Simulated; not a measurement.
**Short convergence ladders for GeO2 (P4_2/mnm, 6 atoms in the cell)**

```
GeO2
1.0
    4.42200     0.00000     0.00000
    0.00000     4.42200     0.00000
    0.00000     0.00000     2.87430
Ge O
2 4
Cartesian
  0.00000   0.00000   0.00000
  2.21100   2.21100   1.43715
  1.35313   1.35313   0.00000
  3.56413   0.85787   1.43715
  0.85787   3.56413   1.43715
  3.06887   3.06887   0.00000
```

Base method: PBE (plane waves, PAW).

Base settings: basis.ecutwfc = 420 eV; kpoints.mp_grid.grid = 6 6 9; hamiltonian.xc = pbe; hamiltonian.pseudopotentials = {kind: paw} (the program's default PAW files); scf.occupations.method = fermi_dirac; scf.occupations.width = 0.05 eV.

Core times come from one kind of shared machine, to one figure; runs under 30 s give none.

**Zone-centre phonons against the cutoff**

In this ladder: scf.occupations.method = fixed; scf.occupations.width = default; phonons.method = dfpt; phonons.dielectric = true; phonons.rigid_motions = translations.

The mesh stays at the base's, so the ladder's end is converged at best in this setting alone.

Frequencies are those of the unrelaxed cell, without the LO-TO term of polar crystals.

Only quantities that move along the ladder and can be compared are tabulated.

ε∞ and Born charges come from denser meshes that the program picks itself.

| basis.ecutwfc | highest zone-centre frequency (cm⁻¹) | lowest optical frequency (cm⁻¹) | largest Born charge (mean of the diagonal) (e) | core time / last (rough) |
|---|---|---|---|---|
| 210 eV | 641.8 | 78.1 | 4.328 | 0.5 |
| 250 eV | 921.7 | 36.7 | 4.273 | 0.5 |
| 295 eV | 865.9 | 144.7 | 4.231 | 0.6 |
| 420 eV | 835.6 | 132.9 | 4.233 | 0.5 |
| 505 eV | 835.6 | 132.6 | 4.234 | 1 |

Coarsest basis.ecutwfc that holds the highest zone-centre frequency within 10 cm⁻¹ of the last step, with all finer ones: 420 eV; the step before is off by 30 cm⁻¹.

Coarsest basis.ecutwfc that holds the lowest optical frequency within 5 cm⁻¹ of the last step, with all finer ones: 420 eV; the step before is off by 12 cm⁻¹.

Coarsest basis.ecutwfc that holds the largest Born charge (mean of the diagonal) within 0.05 e of the last step, with all finer ones: 250 eV; the step before is off by 0.095 e.

**Zone-centre phonons against the mesh**

In this ladder: scf.occupations.method = fixed; scf.occupations.width = default; phonons.method = dfpt; phonons.dielectric = true; phonons.rigid_motions = translations.

Frequencies are those of the unrelaxed cell, without the LO-TO term of polar crystals.

Only quantities that move along the ladder and can be compared are tabulated.

| kpoints.mp_grid.grid | highest zone-centre frequency (cm⁻¹) | lowest optical frequency (cm⁻¹) | core time / last (rough) |
|---|---|---|---|
| 2 2 3 | 833.7 | 128.6 | 0.2 |
| 3 3 5 | 835.8 | 133.4 | 0.3 |
| 5 5 7 | 835.6 | 132.9 | 0.3 |
| 7 7 11 | 835.6 | 132.9 | 1 |

Coarsest kpoints.mp_grid.grid that holds the lowest optical frequency within 1 cm⁻¹ of the last step, with all finer ones: 3 3 5, at about 0.3 of the last step's time; the step before is off by 4.3 cm⁻¹.

Coarsest kpoints.mp_grid.grid that holds the highest zone-centre frequency within 1 cm⁻¹ of the last step, with all finer ones: 3 3 5, at about 0.3 of the last step's time; the step before is off by 1.9 cm⁻¹.

**The force threshold of a relaxation**

On GeO2 (Cmm2, 6 atoms in the cell): one atom moved by 0.15 angstrom.

In this ladder: relax = atoms.

The mesh stays at the base's, so the ladder's end is converged at best in this setting alone.

Only quantities that move along the ladder and can be compared are tabulated.

```csv
relax.f_tol,free energy less the last step's (meV/atom),largest force left (eV/Å),relaxation steps
0.2 eV/Å,0.11,0.1165,4
0.05 eV/Å,0.00,0.0162,4
0.02 eV/Å,0.01,0.0230,5
0.005 eV/Å,0.00,0.0004,5
0.001 eV/Å,0.00,0.0004,6
```

Coarsest relax.f_tol that holds the free energy within 0.05 meV/atom of the last step, with all finer ones: 0.05 eV/Å; the step before is off by 0.11 meV/atom.

Coarsest relax.f_tol that holds the largest force left within 0.005 eV/Å of the last step, with all finer ones: 0.005 eV/Å; the step before is off by 0.023 eV/Å.

On the base run: the starting cell has typed, rounded lattice constants, without a prior relaxation at this level. Its lattice was rescaled by up to half a per cent. In the base run, with a pressure of about 9 GPa the cell is away from its equilibrium volume at this level.

Keys are those of the program.
